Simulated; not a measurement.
Checking a run of the unnamed code on Ge2Ru2Yb (I4/mmm, 5 atoms in the cell). The aim is a self-consistent single point with DFT, PBEsol, plane waves, default PAW files made with PBE.

The input file:

Unnamed-code input:
```yaml
# Yb(GeRu)2
crystal:
  lattice:
    - [-2.100029, 2.100029, 4.878083]
    - [2.100029, -2.100029, 4.878083]
    - [2.100029, 2.100029, -4.878083]
  atoms:
    - { symbol: Ge, position_ang: [0.000000, 0.000000, 3.658562] }
    - { symbol: Ge, position_ang: [0.000000, -0.000000, 6.097604] }
    - { symbol: Ru, position_ang: [0.000000, 2.100029, 2.439042] }
    - { symbol: Ru, position_ang: [2.100029, 0.000000, 2.439042] }
    - { symbol: Yb, position_ang: [0.000000, 0.000000, 0.000000], spin: 1.0 }
basis:
  ecutwfc: 125.0
kpoints:
  mp_grid:
    grid: [5, 5, 5]
hamiltonian:
  xc: pbesol
  pseudopotentials:
    kind: paw
magnetization:
  spin_polarized: true
scf:
  occupations:
    method: cold
    width: 0.272
output:
  forces: true
  eigenvalues: true
  stress: true
```

The program printed (abridged):

```
WARN basis.ecutwfc = 125 eV is below the records' recommended cutoff, and the density's cutoff is lower with it unless basis.ecutrho_ratio is high enough to …
   [... lines left out ...]
Symmetry: 16 space group operations
Space group: I4/mmm (ITA 139), of the structure as read, at distance tolerance 4.4e-5 Å
Magnetic group: BNS 139.531 (UNI 1191), of the structure as read, at distance tolerance 4.4e-5 Å
k-points: 18 of 125
PAW frozen core: Ge, regenerated for the run's functional, and the local potential with it
PAW frozen core: Ru, regenerated for the run's functional, and the local potential with it
PAW frozen core: Yb, regenerated for the run's functional, and the local potential with it
Initial density: superposition of atomic densities (chi_scale 0.1, normalization cell)
Starting moments: Σ|m| = 1 μB on 1 of 5 sites
Initial wavefunctions: pseudopotential atomic-orbital guess
Eigensolver: davidson
Functional: x = pbesol(κ = 0.804, μ = 0.12345679012345678), c = pbesol(β = 0.046)
SCF iter   1: F=—  HF=-33478.726934 eV  |F-HF|=—  |Δ(HF+E_count)|=         —  Δρ=3.46e-1 (↑3.46e-1 ↓3.26e-1)  dr2=2.98e2  dr2_m=3.34e-1  M=0.157 μB ∫|m|=0.198 μB  β_m=0.30  ethr=3.10e-3  ⟨swp⟩=5.0  Hψ=5752  notcnv=0
Mixer restart at iter 1: flushing history
all-band conjugate gradients solve this SCF's bands
preconditioner: auto → Kerker (q_TF=auto, 2.717 Å⁻¹)
   [... lines left out ...]
SCF iter  13: F=—  HF=-33257.212014 eV  |F-HF|=—  |Δ(HF+E_count)|=   4.60e-7  S|Δr|=    0.00e0  Δρ=5.67e-6 (↑5.67e-6 ↓5.67e-6)  dr2=2.66e-7  dr2_m=4.14e-14  M=0.000 μB ∫|m|=0.000 μB  β_m=0.98  ethr=3.90e-9  ⟨swp⟩=2.0  Hψ=2077  notcnv=0  defer=75
SCF iter  14: F=-33257.212014 eV  HF=-33257.212014 eV  |F-HF|=4.99e-9  |Δ(HF+E_count)|=   5.40e-8  S|Δr|=    0.00e0  Δρ=1.30e-6 (↑1.30e-6 ↓1.30e-6)  dr2=1.02e-8  dr2_m=5.13e-15  M=-0.000 μB ∫|m|=0.000 μB  ethr=1.19e-10  ⟨swp⟩=8.3  Hψ=5334  notcnv=0
SCF 1 converged in 14 iterations: F = -33257.212014 eV  dr2 = 1.02e-8
WARN: the starting moments were not kept: the SCF closed with an absolute magnetisation of 9.0e-8 μB, where they sum to 1 μB in size (1 site) …
   [... lines left out ...]
Absolute magnetization: 0.0000 μB (∫|ρ↑−ρ↓|, with the PAW one-centre terms)
Free energy (F): -33257.212014 eV
Fermi energy:    16.625575 eV
   [... lines left out ...]
  atom   5  Yb     0.00000000     0.00000000     0.00000000
--- Stress (GPa, compression-positive) ---
      -77.389881       0.000000       0.000000
        0.000000     -77.389881      -0.000000
        0.000000       0.000000      32.375764
  P = ⅓ Tr σ = -40.8013 GPa (-408.013 kbar)
  The stress holds the Pulay correction. Without it, at fixed plane waves, as pw.x and ABINIT print it: P = -3223.8083 GPa
```

Task: Is this run sound? If not, what is wrong?

Result: The run is not sound. The fault is a basis or grid far too coarse for these potentials. The error of an incomplete plane-wave basis or grid does not cancel at such settings. To fix it, restore the cutoff that the potentials need and check convergence. The run converged in 14 iterations without an error; against the sound input the free energy goes up by 112 eV/atom, the pressure goes from -0.18 to -40.80 GPa, the largest force goes from 0.824 to 5.234 eV/Å and the size of the net moment goes from 0.12 to 0.00 μB/atom. At a fixed set of plane waves, without the program's Pulay estimate, the pressure is -3223.81 GPa against -0.23 GPa.

An input that runs soundly differs in these lines (not the only fix; some lines may just follow from the change or write a value another way):
```diff
-basis:
-  ecutwfc: 125.0
```

With that input, the run converged in 44 iterations: free energy E − TS (on the zero of these files) -33819.0770 eV; Fermi level (on the code's own zero) 16.31 eV; pressure -0.18 GPa; largest force (vector length) 0.824 eV/Å; size of the cell's spin moment 0.60 μB (DFT, PBEsol, plane waves, default PAW files made with PBE).

On the sound input: the starting cell comes from a database of published, mostly measured structures (it also holds non-ambient and calculated ones), without a prior relaxation at this level. Its lattice was rescaled by a random factor within 2.5 % of one. With one magnetic atom in the cell only a parallel order is possible. With U or open f shells several self-consistent states can exist. The unnamed code's pressure includes its estimate of the finite-basis (Pulay) stress.
